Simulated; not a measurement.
Start of a relaxation of C 9H (hccchhchc) (a stacking that need not occur in nature):

```xyz
18
Lattice="2.5255 0.0000 0.0000 -1.2627 2.1871 0.0000 0.0000 0.0000 18.5583" Properties=species:S:1:pos:R:3 pbc="T T T"
C      0.0000     0.0000     0.0000
C      0.0000     0.0000     1.5465
C      0.0000     2.9162     2.0620
C      0.0000     2.9162     3.6086
C      0.0000     1.4581     4.1241
C      0.0000     1.4581     5.6706
C      0.0000     0.0000     6.1861
C      0.0000     0.0000     7.7326
C      0.0000     2.9162     8.2481
C      0.0000     2.9162     9.7947
C      0.0000     0.0000    10.3102
C      0.0000     0.0000    11.8567
C      0.0000     2.9162    12.3722
C      0.0000     2.9162    13.9187
C      0.0000     1.4581    14.4342
C      0.0000     1.4581    15.9808
C      0.0000     2.9162    16.4963
C      0.0000     2.9162    18.0428
```

Computed with PBE (plane waves to 420 eV, PAW). No spin–orbit coupling. Its k-point mesh 9×9×2, Fermi–Dirac width 0.01 eV.

Held fixed: nothing of the cell; free forces relaxed under 0.01 eV/Å.

Problem. What does it relax into, and how much energy is released?

Solution. The energy falls by 0.038 eV, and the end has space group P3m1, which the start had and the run cannot lower.

```xyz
18
Lattice="2.5190 0.0000 0.0000 -1.2595 2.1815 0.0000 0.0000 0.0000 18.6716" Properties=species:S:1:pos:R:3 pbc="T T T"
C      0.0000     0.0000     0.0009
C      0.0000     0.0000     1.5703
C      0.0000     2.9086     2.0895
C      0.0000     2.9086     3.6348
C      0.0000     1.4543     4.1510
C      0.0000     1.4543     5.6973
C      0.0000     0.0000     6.2135
C      0.0000     0.0000     7.7587
C      0.0000     2.9086     8.2784
C      0.0000     2.9086     9.8462
C      0.0000     0.0000    10.3694
C      0.0000     0.0000    11.9369
C      0.0000     2.9086    12.4569
C      0.0000     2.9086    14.0009
C      0.0000     1.4543    14.5204
C      0.0000     1.4543    16.0895
C      0.0000     2.9086    16.6090
C      0.0000     2.9086    18.1531
```
